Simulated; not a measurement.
BaF2 (Pnma, No. 62, 12 atoms in the cell; start mp-555585; a measured phase of this formula has another space group), treated with r²SCAN (plane waves, PAW).

Run with plane-wave cutoff 560 eV, 6×8×4 k mesh (along the axes of the cell as run), Fermi–Dirac smearing 0.01 eV, scalar-relativistic PAW data made under PBE.

Cell (relaxed at this level):

```cif
data_Ba4F8
_chemical_formula_sum 'Ba4 F8'
_space_group_name_H-M_alt 'P 1'
_space_group_IT_number 1
_cell_length_a 6.69258
_cell_length_b 4.04163
_cell_length_c 7.92888
_cell_angle_alpha 90.000
_cell_angle_beta 90.000
_cell_angle_gamma 90.000
loop_
_space_group_symop_operation_xyz
  'x, y, z'
loop_
_atom_site_label
_atom_site_type_symbol
_atom_site_fract_x
_atom_site_fract_y
_atom_site_fract_z
_atom_site_occupancy
Ba1 Ba 0.24914 0.75000 0.11606 1
Ba2 Ba 0.75086 0.25000 0.88394 1
Ba3 Ba 0.25086 0.25000 0.61606 1
Ba4 Ba 0.74914 0.75000 0.38394 1
F1 F 0.03006 0.25000 0.33059 1
F2 F 0.96994 0.75000 0.66941 1
F3 F 0.46994 0.75000 0.83059 1
F4 F 0.53006 0.25000 0.16941 1
F5 F 0.64214 0.25000 0.56923 1
F6 F 0.35786 0.75000 0.43077 1
F7 F 0.85786 0.75000 0.06923 1
F8 F 0.14214 0.25000 0.93077 1
```

Question: Estimate the band gap that the calculation returns.

Answer: 
* **band gap**: 7.75 eV

Spin–orbit coupling is not included.

Static lattice: no zero-point or thermal effects.

A start named mp-… is a Materials Project structure, which need not be a measured phase.

The program is a quantum-chemistry and plane-wave code.
